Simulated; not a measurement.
Substrate model: beta-cristobalite SiO2(111) with single silanols, 2x2 cell, lowest Si atoms H-capped and held; cell 10.3 x 10.3 Å at 60°; in-plane lattice constant set by hand; about 7 Å thick over its heavy atoms, 24 atoms held. Method: PBE-D3(BJ) (plane waves to 420 eV, PAW). Sampling: 1x1x1 k points. The slab states were run without spin polarisation. No spin-orbit coupling. Results hold for this slab, coverage and mesh. Energies are static: no zero-point or thermal part. Relaxed states are local minima reached from one prepared geometry each.

Two relaxed structures of one slab, which carries what is left from one HBr and one H2O placed on the surface. First:

| atom | x (Å) | y (Å) | z (Å) |
|---|---|---|---|
| Si(12) | 7.470 | 4.582 | 7.592 |
| O(29) | 5.972 | 5.184 | 7.486 |
| O(36) | 7.580 | 3.198 | 6.744 |
| O(41) | 8.533 | 5.716 | 7.132 |
| H(49) | 9.688 | 0.266 | 9.816 |
| O(50) | 7.854 | 4.297 | 9.182 |
| H(51) | 7.483 | 3.506 | 9.614 |
| O(52) | 12.758 | 4.126 | 9.222 |
| H(53) | 11.928 | 4.168 | 9.738 |
| O(v0) | 10.157 | 4.301 | 10.538 |
| H(v1) | 9.392 | 4.482 | 9.913 |
| H(v2) | 10.133 | 5.019 | 11.193 |
| Br(a0) | 8.648 | 1.790 | 11.393 |
| H(a1) | 9.512 | 3.016 | 11.095 |

Second:

```csv
atom,x (Å),y (Å),z (Å)
Si(12),7.382,4.523,7.558
O(29),5.957,5.273,7.472
O(36),7.455,3.173,6.670
O(41),8.560,5.570,7.212
H(49),9.195,-0.512,9.454
O(50),9.076,6.850,10.757
H(51),8.243,6.432,10.481
O(52),12.911,4.196,9.232
H(53),12.133,4.256,9.829
O(v0),10.640,4.392,10.834
H(v1),9.698,6.097,10.853
H(v2),10.737,3.903,11.667
Br(a0),7.529,3.871,9.710
H(a1),9.904,3.947,10.363
```

Problem. Which bonds form, break or change markedly between them, and what is the energy change?

Solution. 
```tsv
pair	first (Å)	second (Å)	change
Si(12)-O(50)	1.66	4.30	breaks
Si(12)-Br(a0)	4.86	2.25	forms
O(50)-H(v1)	1.71	0.98	forms
O(v0)-H(v1)	1.00	1.95	breaks
O(v0)-H(a1)	1.54	0.98	forms
Br(a0)-H(a1)	1.53	2.46	breaks
```
Energy change +0.14 eV. This adsorbed start lies 0.06 eV over the lowest one found with the same atoms.

The cristobalite slab is an idealised model of a hydroxylated silica surface, not a relaxed bulk phase.
